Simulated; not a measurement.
Cell and atoms of liquid or glassy (it is in mid-quench) In$_{9}$Ga$_{9}$Zn$_{9}$O$_{39}$W: The frame is taken from the quench, at a set temperature of 1667 K (mean kinetic temperature of the ramp that ends there 1816 K), run with the CHGNet potential and a short-range wall. O atoms were pushed apart under 1.9 Å during the dynamics, to hinder bonds among them. The volume is set by the preparation, not predicted. It is a model cell: composition and starting density were chosen by hand, and all elements were melted together. The stretch lasted under a few ps.

```
CELL_PARAMETERS angstrom
      9.47546     0.00000     0.00000
      0.00000     9.47546     0.00000
      0.00000     0.00000     9.47546
ATOMIC_POSITIONS crystal
  In 0.78503 0.94009 0.92359
  In 0.69043 0.68855 0.16538
  In 0.01039 0.64014 0.38483
  In 0.70843 0.35898 0.33178
  In 0.31225 0.42701 0.84875
  In 0.65168 0.91123 0.51566
  In 0.17878 0.69135 0.68203
  In 0.41335 0.76029 0.40513
  In 0.30918 0.49141 0.17284
  Ga 0.86751 0.27363 0.07885
  Ga 0.23921 0.12123 0.07508
  Ga 0.40468 0.15128 0.38783
  Ga 0.40428 0.84940 0.99552
  Ga 0.92790 0.25740 0.52414
  Ga 0.23012 0.40205 0.48238
  Ga 0.62443 0.44401 0.92629
  Ga 0.95618 0.52201 0.86157
  Ga 0.07383 0.19984 0.82937
  Zn 0.32445 0.01498 0.66937
  Zn 0.96055 0.04846 0.27245
  Zn 0.47003 0.14776 0.85309
  Zn 0.92700 0.97014 0.59489
  Zn 0.16164 0.99539 0.43867
  Zn 0.57220 0.23599 0.60400
  Zn 0.52689 0.66098 0.76566
  Zn 0.75615 0.60119 0.56091
  Zn 0.61311 0.04934 0.17135
  O  0.37606 0.80385 0.77156
  O  0.40240 0.97425 0.44729
  O  0.78450 0.87963 0.71023
  O  0.57156 0.69510 0.56746
  O  0.87760 0.06036 0.45302
  O  0.83364 0.35814 0.93533
  O  0.97932 0.14662 0.68236
  O  0.87793 0.66718 0.05648
  O  0.27896 0.18166 0.53817
  O  0.96357 0.64905 0.60921
  O  0.28692 0.31458 0.03732
  O  0.51074 0.33184 0.77355
  O  0.21844 0.65366 0.43397
  O  0.04033 0.17743 0.02290
  O  0.62963 0.77793 0.98494
  O  0.57341 0.18463 0.32767
  O  0.06228 0.38852 0.43616
  O  0.26414 0.09107 0.85110
  O  0.14906 0.90827 0.61281
  O  0.75980 0.54294 0.78511
  O  0.25769 0.48863 0.65118
  O  0.48566 0.54171 0.91049
  O  0.68188 0.85802 0.30809
  O  0.12058 0.64436 0.89448
  O  0.00520 0.88398 0.98312
  O  0.24196 0.15283 0.26999
  O  0.78359 0.08119 0.07982
  O  0.52207 0.05168 0.67590
  O  0.47243 0.66764 0.19285
  O  0.04699 0.81937 0.27517
  O  0.87646 0.25217 0.28806
  O  0.75941 0.33666 0.52755
  O  0.35974 0.41704 0.34974
  O  0.63882 0.35696 0.11746
  O  0.46256 0.02861 0.04304
  O  0.09687 0.38964 0.83041
  O  0.08452 0.54773 0.17245
  O  0.23848 0.86303 0.10593
  O  0.79929 0.57649 0.32410
  W  0.07489 0.73924 0.07321
```

Calculation: PBE, scalar-relativistic without spin-orbit coupling (plane waves to 420 eV, PAW). Sampling: the zone centre alone; Fermi-Dirac width 0.1 eV; no spin polarisation.

Question: What static pressure (without the ions' kinetic part) does the frame have on this sampling and cutoff?

Answer: 80.0 kbar

Question: Give the DFT forces beside those of the CHGNet potential, and the mean absolute difference of the components.

Answer: 
```json
[
 {"atom": "In1", "Fx": "-0.01", "Fy": "-2.08", "Fz": "-1.48", "Fx CHGNet": "0.14", "Fy CHGNet": "-1.73", "Fz CHGNet": "-1.12"},
 {"atom": "In2", "Fx": "0.20", "Fy": "-0.84", "Fz": "1.60", "Fx CHGNet": "0.57", "Fy CHGNet": "-0.72", "Fz CHGNet": "1.29"},
 {"atom": "In3", "Fx": "-1.11", "Fy": "-2.31", "Fz": "0.65", "Fx CHGNet": "-0.92", "Fy CHGNet": "-2.23", "Fz CHGNet": "0.49"},
 {"atom": "In4", "Fx": "-2.94", "Fy": "2.84", "Fz": "-3.55", "Fx CHGNet": "-2.87", "Fy CHGNet": "2.83", "Fz CHGNet": "-3.48"},
 {"atom": "In5", "Fx": "-0.49", "Fy": "-1.13", "Fz": "-0.34", "Fx CHGNet": "-0.64", "Fy CHGNet": "-1.09", "Fz CHGNet": "-0.18"},
 {"atom": "In6", "Fx": "0.01", "Fy": "0.81", "Fz": "1.61", "Fx CHGNet": "0.03", "Fy CHGNet": "0.72", "Fz CHGNet": "1.57"},
 {"atom": "In7", "Fx": "-0.02", "Fy": "1.50", "Fz": "-1.63", "Fx CHGNet": "0.01", "Fy CHGNet": "1.25", "Fz CHGNet": "-1.43"},
 {"atom": "In8", "Fx": "-0.69", "Fy": "-2.22", "Fz": "-1.67", "Fx CHGNet": "-0.76", "Fy CHGNet": "-1.86", "Fz CHGNet": "-1.36"},
 {"atom": "In9", "Fx": "-0.24", "Fy": "0.82", "Fz": "-1.73", "Fx CHGNet": "-0.82", "Fy CHGNet": "0.72", "Fz CHGNet": "-1.71"},
 {"atom": "Ga10", "Fx": "1.04", "Fy": "-3.81", "Fz": "6.33", "Fx CHGNet": "0.61", "Fy CHGNet": "-3.37", "Fz CHGNet": "5.38"},
 {"atom": "Ga11", "Fx": "-0.10", "Fy": "0.63", "Fz": "-0.48", "Fx CHGNet": "-0.20", "Fy CHGNet": "0.50", "Fz CHGNet": "-0.32"},
 {"atom": "Ga12", "Fx": "-3.10", "Fy": "2.30", "Fz": "-0.92", "Fx CHGNet": "-2.87", "Fy CHGNet": "2.63", "Fz CHGNet": "-1.01"},
 {"atom": "Ga13", "Fx": "1.30", "Fy": "-1.43", "Fz": "-1.20", "Fx CHGNet": "0.98", "Fy CHGNet": "-1.41", "Fz CHGNet": "-1.25"},
 {"atom": "Ga14", "Fx": "2.59", "Fy": "0.07", "Fz": "-1.18", "Fx CHGNet": "2.72", "Fy CHGNet": "-0.30", "Fz CHGNet": "-1.04"},
 {"atom": "Ga15", "Fx": "3.54", "Fy": "-0.53", "Fz": "1.96", "Fx CHGNet": "3.07", "Fy CHGNet": "-0.67", "Fz CHGNet": "1.52"},
 {"atom": "Ga16", "Fx": "8.07", "Fy": "-5.21", "Fz": "0.71", "Fx CHGNet": "6.99", "Fy CHGNet": "-4.65", "Fz CHGNet": "0.82"},
 {"atom": "Ga17", "Fx": "-3.03", "Fy": "-0.74", "Fz": "-0.33", "Fx CHGNet": "-2.43", "Fy CHGNet": "-0.48", "Fz CHGNet": "-0.20"},
 {"atom": "Ga18", "Fx": "1.53", "Fy": "-0.40", "Fz": "1.92", "Fx CHGNet": "1.56", "Fy CHGNet": "-0.20", "Fz CHGNet": "1.87"},
 {"atom": "Zn19", "Fx": "-1.09", "Fy": "-1.21", "Fz": "-0.26", "Fx CHGNet": "-0.94", "Fy CHGNet": "-1.02", "Fz CHGNet": "-0.25"},
 {"atom": "Zn20", "Fx": "-0.85", "Fy": "0.02", "Fz": "-1.51", "Fx CHGNet": "-0.53", "Fy CHGNet": "0.00", "Fz CHGNet": "-1.33"},
 {"atom": "Zn21", "Fx": "-0.02", "Fy": "-0.41", "Fz": "1.61", "Fx CHGNet": "-0.01", "Fy CHGNet": "-0.47", "Fz CHGNet": "1.30"},
 {"atom": "Zn22", "Fx": "2.52", "Fy": "-4.46", "Fz": "5.63", "Fx CHGNet": "2.44", "Fy CHGNet": "-4.27", "Fz CHGNet": "5.69"},
 {"atom": "Zn23", "Fx": "1.23", "Fy": "0.67", "Fz": "-1.34", "Fx CHGNet": "1.08", "Fy CHGNet": "0.94", "Fz CHGNet": "-1.52"},
 {"atom": "Zn24", "Fx": "1.23", "Fy": "0.68", "Fz": "0.09", "Fx CHGNet": "1.23", "Fy CHGNet": "0.72", "Fz CHGNet": "-0.03"},
 {"atom": "Zn25", "Fx": "0.93", "Fy": "1.88", "Fz": "-1.18", "Fx CHGNet": "0.92", "Fy CHGNet": "1.64", "Fz CHGNet": "-1.03"},
 {"atom": "Zn26", "Fx": "1.04", "Fy": "-0.54", "Fz": "1.13", "Fx CHGNet": "1.11", "Fy CHGNet": "-0.42", "Fz CHGNet": "0.99"},
 {"atom": "Zn27", "Fx": "-0.05", "Fy": "-0.14", "Fz": "1.65", "Fx CHGNet": "-0.02", "Fy CHGNet": "0.00", "Fz CHGNet": "1.74"},
 {"atom": "O28", "Fx": "-0.57", "Fy": "-0.05", "Fz": "1.86", "Fx CHGNet": "-0.57", "Fy CHGNet": "0.02", "Fz CHGNet": "1.94"},
 {"atom": "O29", "Fx": "0.37", "Fy": "-4.12", "Fz": "-0.06", "Fx CHGNet": "0.62", "Fy CHGNet": "-4.30", "Fz CHGNet": "-0.22"},
 {"atom": "O30", "Fx": "-0.17", "Fy": "0.53", "Fz": "-0.10", "Fx CHGNet": "-0.34", "Fy CHGNet": "0.46", "Fz CHGNet": "-0.45"},
 {"atom": "O31", "Fx": "-0.12", "Fy": "0.32", "Fz": "-0.77", "Fx CHGNet": "-0.11", "Fy CHGNet": "0.37", "Fz CHGNet": "-0.79"},
 {"atom": "O32", "Fx": "-1.57", "Fy": "2.09", "Fz": "-3.79", "Fx CHGNet": "-1.62", "Fy CHGNet": "2.30", "Fz CHGNet": "-3.54"},
 {"atom": "O33", "Fx": "-0.72", "Fy": "3.46", "Fz": "-5.32", "Fx CHGNet": "-0.49", "Fy CHGNet": "3.14", "Fz CHGNet": "-4.42"},
 {"atom": "O34", "Fx": "-0.90", "Fy": "0.79", "Fz": "-0.71", "Fx CHGNet": "-1.00", "Fy CHGNet": "0.90", "Fz CHGNet": "-1.04"},
 {"atom": "O35", "Fx": "2.13", "Fy": "0.24", "Fz": "-0.57", "Fx CHGNet": "1.66", "Fy CHGNet": "-0.24", "Fz CHGNet": "-1.21"},
 {"atom": "O36", "Fx": "-0.11", "Fy": "1.87", "Fz": "0.34", "Fx CHGNet": "-0.20", "Fy CHGNet": "1.54", "Fz CHGNet": "0.55"},
 {"atom": "O37", "Fx": "-0.29", "Fy": "-0.05", "Fz": "-0.52", "Fx CHGNet": "-0.36", "Fy CHGNet": "-0.26", "Fz CHGNet": "-0.43"},
 {"atom": "O38", "Fx": "1.31", "Fy": "1.01", "Fz": "-0.06", "Fx CHGNet": "1.39", "Fy CHGNet": "0.70", "Fz CHGNet": "-0.07"},
 {"atom": "O39", "Fx": "0.70", "Fy": "-0.94", "Fz": "0.33", "Fx CHGNet": "0.74", "Fy CHGNet": "-0.84", "Fz CHGNet": "0.40"},
 {"atom": "O40", "Fx": "2.09", "Fy": "0.71", "Fz": "0.78", "Fx CHGNet": "2.13", "Fy CHGNet": "0.94", "Fz CHGNet": "0.85"},
 {"atom": "O41", "Fx": "0.68", "Fy": "-1.21", "Fz": "0.52", "Fx CHGNet": "0.49", "Fy CHGNet": "-1.17", "Fz CHGNet": "0.30"},
 {"atom": "O42", "Fx": "-1.49", "Fy": "2.31", "Fz": "-2.07", "Fx CHGNet": "-1.67", "Fy CHGNet": "2.21", "Fz CHGNet": "-1.88"},
 {"atom": "O43", "Fx": "1.34", "Fy": "-0.62", "Fz": "0.32", "Fx CHGNet": "1.00", "Fy CHGNet": "-0.89", "Fz CHGNet": "0.34"},
 {"atom": "O44", "Fx": "-5.66", "Fy": "-0.88", "Fz": "0.01", "Fx CHGNet": "-5.26", "Fy CHGNet": "-0.85", "Fz CHGNet": "0.12"},
 {"atom": "O45", "Fx": "-1.51", "Fy": "1.23", "Fz": "1.37", "Fx CHGNet": "-1.43", "Fy CHGNet": "1.09", "Fz CHGNet": "1.50"},
 {"atom": "O46", "Fx": "-0.85", "Fy": "-0.51", "Fz": "0.32", "Fx CHGNet": "-1.04", "Fy CHGNet": "-0.63", "Fz CHGNet": "0.18"},
 {"atom": "O47", "Fx": "-0.28", "Fy": "0.69", "Fz": "-0.28", "Fx CHGNet": "-0.26", "Fy CHGNet": "0.61", "Fz CHGNet": "-0.18"},
 {"atom": "O48", "Fx": "1.48", "Fy": "0.81", "Fz": "0.39", "Fx CHGNet": "1.40", "Fy CHGNet": "0.81", "Fz CHGNet": "0.35"},
 {"atom": "O49", "Fx": "-6.13", "Fy": "4.51", "Fz": "1.42", "Fx CHGNet": "-4.93", "Fy CHGNet": "3.94", "Fz CHGNet": "1.27"},
 {"atom": "O50", "Fx": "-0.68", "Fy": "1.46", "Fz": "0.07", "Fx CHGNet": "-0.69", "Fy CHGNet": "1.53", "Fz CHGNet": "0.29"},
 {"atom": "O51", "Fx": "0.43", "Fy": "0.29", "Fz": "0.93", "Fx CHGNet": "-0.06", "Fy CHGNet": "0.05", "Fz CHGNet": "0.49"},
 {"atom": "O52", "Fx": "-1.69", "Fy": "1.91", "Fz": "-1.46", "Fx CHGNet": "-2.02", "Fy CHGNet": "2.92", "Fz CHGNet": "-2.06"},
 {"atom": "O53", "Fx": "-1.10", "Fy": "-1.86", "Fz": "-0.43", "Fx CHGNet": "-0.92", "Fy CHGNet": "-2.08", "Fz CHGNet": "-0.51"},
 {"atom": "O54", "Fx": "0.70", "Fy": "0.10", "Fz": "0.16", "Fx CHGNet": "0.83", "Fy CHGNet": "-0.09", "Fz CHGNet": "0.18"},
 {"atom": "O55", "Fx": "2.41", "Fy": "0.04", "Fz": "-0.42", "Fx CHGNet": "2.38", "Fy CHGNet": "0.13", "Fz CHGNet": "-0.43"},
 {"atom": "O56", "Fx": "-2.18", "Fy": "0.01", "Fz": "0.84", "Fx CHGNet": "-2.03", "Fy CHGNet": "0.23", "Fz CHGNet": "0.82"},
 {"atom": "O57", "Fx": "-0.87", "Fy": "2.22", "Fz": "-1.50", "Fx CHGNet": "-1.12", "Fy CHGNet": "2.25", "Fz CHGNet": "-1.30"},
 {"atom": "O58", "Fx": "2.87", "Fy": "-1.34", "Fz": "-3.32", "Fx CHGNet": "2.81", "Fy CHGNet": "-1.15", "Fz CHGNet": "-3.20"},
 {"atom": "O59", "Fx": "-2.42", "Fy": "0.66", "Fz": "3.95", "Fx CHGNet": "-2.29", "Fy CHGNet": "0.53", "Fz CHGNet": "4.14"},
 {"atom": "O60", "Fx": "2.64", "Fy": "-1.76", "Fz": "2.26", "Fx CHGNet": "2.86", "Fy CHGNet": "-1.66", "Fz CHGNet": "2.21"},
 {"atom": "O61", "Fx": "-0.10", "Fy": "1.09", "Fz": "-0.89", "Fx CHGNet": "-0.08", "Fy CHGNet": "0.97", "Fz CHGNet": "-1.32"},
 {"atom": "O62", "Fx": "-0.69", "Fy": "1.12", "Fz": "-0.77", "Fx CHGNet": "-0.80", "Fy CHGNet": "0.95", "Fz CHGNet": "-0.76"},
 {"atom": "O63", "Fx": "-1.02", "Fy": "-0.04", "Fz": "-0.30", "Fx CHGNet": "-1.38", "Fy CHGNet": "-0.05", "Fz CHGNet": "-0.37"},
 {"atom": "O64", "Fx": "1.41", "Fy": "1.56", "Fz": "-0.88", "Fx CHGNet": "1.59", "Fy CHGNet": "1.02", "Fz CHGNet": "-0.61"},
 {"atom": "O65", "Fx": "0.85", "Fy": "-0.90", "Fz": "-0.99", "Fx CHGNet": "1.69", "Fy CHGNet": "-0.37", "Fz CHGNet": "-1.07"},
 {"atom": "O66", "Fx": "-0.57", "Fy": "-0.61", "Fz": "1.63", "Fx CHGNet": "-0.63", "Fy CHGNet": "-0.60", "Fz CHGNet": "1.77"},
 {"atom": "W67", "Fx": "-1.23", "Fy": "-0.93", "Fz": "1.63", "Fx CHGNet": "-0.75", "Fy CHGNet": "-1.45", "Fz CHGNet": "2.75"}
]
```
(forces in eV/Å)
Mean absolute difference 0.204 eV/Å against an r.m.s. DFT component of 1.87 eV/Å.
